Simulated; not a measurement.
```xyz
24
Lattice="4.2902 0.0000 0.0000 0.0000 4.2902 0.0000 0.0000 0.0000 35.3172" Properties=species:S:1:pos:R:3 pbc="T T T"
Ga     0.0000     0.0000     0.0574
As     2.1451     0.0000     1.4261
Ga     2.1451     2.1451     2.7926
As     0.0000     2.1451     4.1594
Ga     0.0000     0.0000     5.5255
As     2.1451     0.0000     6.8916
Ga     2.1451     2.1451     8.2577
As     0.0000     2.1451     9.6237
Ga     0.0000     0.0000    10.9906
As     2.1451     0.0000    12.3570
Ga     2.1451     2.1451    13.7257
As     0.0000     2.1451    15.0821
In     0.0000     0.0000    16.6677
As     2.1451     0.0000    18.2427
In     2.1451     2.1451    19.8190
As     0.0000     2.1451    21.3960
In     0.0000     0.0000    22.9730
As     2.1451     0.0000    24.5502
In     2.1451     2.1451    26.1273
As     0.0000     2.1451    27.7044
In     0.0000     0.0000    29.2814
As     2.1451     0.0000    30.8577
In     2.1451     2.1451    32.4327
As     0.0000     2.1451    34.0182
```

Method: PBE (plane waves to 420 eV, PAW). Scalar-relativistic, without spin–orbit coupling; PBE gaps are too small against experiment. Its k-point mesh 7×7×1, Fermi–Dirac width 0.01 eV.

Problem. This cell holds two materials in layers. Name them, and give its gap.

Solution. A (001) superlattice of 6 double layers of GaAs and 6 of InAs (both in the zinc blende type), in-plane lattice that of InAs strained by -2 %; the cell holds Ga6As12In6.
* **strain of bulk GaAs held on this lattice, in plane and along the normal**: +5.60 %, then -4.91 %
* **strain of bulk InAs held on this lattice, in plane and along the normal**: -1.94 %, then +1.98 %
* **PBE gap of the superlattice over the mesh and listed points off it**: under 0.05 eV
